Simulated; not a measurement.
We look at the formation energy of the neutral 4 Sc_Al in AlN (wurtzite, P6₃mc). Reaction: 32 AlN (wurtzite) + 4 Sc (hcp) → cell A + 4 Al (fcc).

Cell A: a supercell of 64 sites of AlN (wurtzite, P6₃mc) with two times Sc on an Al site (4 N at 1.99–2.07 Å); Sc on an Al site (4 N at 2.02–2.06 Å); Sc on an Al site (4 N at 1.99–2.08 Å); the closest two of these centres are 3.1 Å apart, the farthest 6.2 Å; spin state with PBE: run without spin, k-point mesh 4×2×2.
```xyz
64
Lattice="6.2604 0.0000 0.0000 0.0000 10.8434 0.0000 0.0000 0.0000 10.0361" Properties=species:S:1:pos:R:3 pbc="T T T"
Al     1.5548     0.9119     2.5422
Al     3.1350     1.8131     5.0058
N      1.5545     0.9182     4.4558
N      3.1150     1.7855     1.9198
Sc     0.0150     3.5780     2.4931
Al     1.5710     4.5252     5.0462
N     -0.0085     3.6187     4.5627
N      1.6584     4.5753     1.8581
Al     1.5698     0.9488     7.4964
Al     3.1353     1.8436    10.0333
N      1.5755     1.0696     9.3647
N      3.1420     1.8152     6.8998
Al     0.0051     3.6130     7.5192
Al     1.5865     4.5286    10.0009
N      0.0070     3.6285     9.4393
N      1.5726     4.5187     6.9421
Al     1.5763     6.3341     2.4921
Al     3.1197     7.2127     5.0932
N      1.5668     6.3280     4.4186
N      3.0464     7.1945     1.7933
Al     0.0157     9.0673     2.5296
Al     1.5462     9.9545     5.0703
N     -0.0099     9.0371     4.4507
N      1.4977    10.0137     1.9808
Al     1.5579     6.3175     7.5277
Al     3.1331     7.1951     9.9606
N      1.5561     6.3161     9.4056
N      3.1258     7.2077     6.9784
Al    -0.0233     9.0222     7.5022
Sc     1.5489     9.9657     9.9628
N     -0.0993     8.9590     9.3637
N      1.5531     9.9561     6.9919
Al     4.7038     0.8937     2.4847
Al     6.2447     1.8020     5.0561
N      4.6945     0.9036     4.4039
N      6.2686     1.6818     1.8453
Al     3.1137     3.5877     2.5016
Al     4.6802     4.5122     5.0860
N      3.1272     3.6215     4.4187
N      4.6045     4.4054     1.7982
Al     4.6860     0.9130     7.5296
Al     6.2515     1.8225     9.9958
N      4.6815     0.9124     9.4288
N      6.2438     1.8062     6.9434
Al     3.1238     3.6046     7.5231
Al     4.6807     4.4915     9.9693
N      3.1272     3.6158     9.4065
N      4.6866     4.5102     6.9772
Sc     4.6948     6.2980     2.4644
Al     6.2638     7.2276     5.0393
N      4.6859     6.3198     4.5442
N      6.3637     7.3099     1.8664
Sc     3.1405     9.0461     2.5416
Al     4.7027     9.9580     5.0567
N      3.1237     9.0334     4.6116
N      4.7943     9.9851     1.8516
Al     4.7049     6.3191     7.5327
Al     6.2679     7.2152    10.0054
N      4.7124     6.2926     9.4477
N      6.2673     7.2204     6.9304
Al     3.1512     9.0312     7.4904
Al     4.7101     9.9351     9.9985
N      3.2272     8.9744     9.3866
N      4.7046     9.9647     6.9370
```

Reference: Al (fcc, Fm-3m), 1 atom in the cell, k-point mesh 26×26×26 on the run's own vectors. Conventional cell: a = 4.0416 Å, b = 4.0416 Å, c = 4.0416 Å, α = 90.00°, β = 90.00°, γ = 90.00°.

Reference: AlN (wurtzite, P6₃mc), 64 atoms in the cell, the relaxed perfect crystal repeated, atoms not moved again, k-point mesh 4×2×2 on the run's own vectors.

Reference: Sc (hcp, P6₃/mmc), 2 atoms in the cell, k-point mesh 24×24×12 on the run's own vectors. Conventional cell: a = b = 3.3177 Å, c = 5.1849 Å, α = β = 90.00°, γ = 120.00°.

Computed with an electronic-structure code (plane waves, PAW), the program's default PAW set, cutoff 420 eV, 500 eV for r2SCAN. The structures are at rest with PBE, within the held lattices; other levels are single points on them. HSE06 runs on coarser k-point meshes, mended by the PBE difference between the two meshes. Some cells are metallic or hold partly filled levels, where a hybrid on a coarse mesh is less sure. Neutral cells; Fermi-Dirac smearing of at most 0.10 eV in the solids, energies taken to zero width. The lattices are those relaxed with PBE, so at other levels the solids can be strained, which adds to the spread. Larger cells are relaxed from a start prepared with the learned potential CHGNet, on a coarser mesh till forces fall under 0.03 eV/Å, which some starts already meet. A dispersion term (D3(BJ), or D4 for r2SCAN) was computed beside these levels and is taken off wherever the name lacks it. Static lattices, no vibrational contributions. The structures are the rest points that the relaxations reached, not proven lowest. No correction for cell size. The cell is small for its defects, so this is an ordered compound on the host's lattice rather than an isolated defect. The value holds for the reservoirs listed; other chemical potentials shift it.

Estimate the value that r2SCAN returns for this input.

0.52 eV, for 32 AlN (wurtzite) + 4 Sc (hcp) → cell A + 4 Al (fcc).

What do the other levels give, and how wide is the spread?


| Functional | value (eV) | less r2SCAN |
|---|---|---|
| HSE06 | 0.19 | -0.33 |

The levels shown span 0.33 eV, from HSE06 (0.19) to r2SCAN (0.52).

The program is an electronic-structure code.
